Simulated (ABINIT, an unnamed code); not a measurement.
An ABINIT input for a self-consistent single point of CsBr (Pm-3m, 2 atoms in the cell) (DFT, PBE, plane waves, PAW (JTH v2.0 PBE PAW)):

```
# CsBr, JTH v2.0 PBE PAW
pp_dirpath "./"
pseudos "Cs.GGA_PBE-JTH.xml, Br.GGA_PBE-JTH.xml"
acell 4.2514010000 4.2514010000 4.2514010000 Angstrom
rprim
         1.0000000000    0.0000000000    0.0000000000
         0.0000000000    1.0000000000    0.0000000000
         0.0000000000    0.0000000000    1.0000000000
natom 2
ntypat 2
znucl 55 35
typat 1 2
xred
         0.0000000000    0.0000000000    0.0000000000
         0.5000000000    0.5000000000    0.5000000000
ecut 21
pawecutdg 42
pawxcdev 0
ixc 11
occopt 1
nband 11
kptopt 1
ngkpt 6 6 6
nshiftk 1
shiftk 0 0 0
nstep 60
tolvrs 1.0e-12
diemac 12
prtwf 0
prtden 0
```

Q: Translate this input to the unnamed code.

A: One input that does it (others would too):

Unnamed-code input:
```yaml
# CsBr
crystal:
  lattice:
    - [4.251401, 0.000000, 0.000000]
    - [0.000000, 4.251401, 0.000000]
    - [0.000000, 0.000000, 4.251401]
  atoms:
    - { symbol: Cs, position_ang: [0.000000, 0.000000, 0.000000] }
    - { symbol: Br, position_ang: [2.125701, 2.125701, 2.125701] }
basis:
  ecutwfc: 420.0
kpoints:
  mp_grid: { grid: [6, 6, 6] }
hamiltonian:
  xc: pbe
  pseudopotentials: { paw: { folder: ./paw }, kind: paw }
scf:
  occupations: { method: fixed }
output:
  forces: true
  eigenvalues: true
  stress: true
```

Basis settings and potentials, where a program has them, do not carry over. This input uses DFT, PBE, plane waves, PAW files. Both were run: pressure 1.40 GPa in ABINIT and 1.50 in the unnamed code; gap on the mesh 4.607 eV in ABINIT and 4.620 in the unnamed code. The unnamed code's pressure is the one without its finite-basis correction.

On the unnamed code: the starting cell comes from a database of computed structures (which also holds hypothetical and non-ambient phases and stackings), without a prior relaxation at this level. Its lattice was rescaled by a random factor within 2.5 % of one. For this run, on top of that: lattice scaled by 0.98.

On ABINIT: the starting cell comes from a database of computed structures (which also holds hypothetical and non-ambient phases and stackings), without a prior relaxation at this level. Its lattice was rescaled by a random factor within 2.5 % of one. For this run, on top of that: lattice scaled by 0.98.
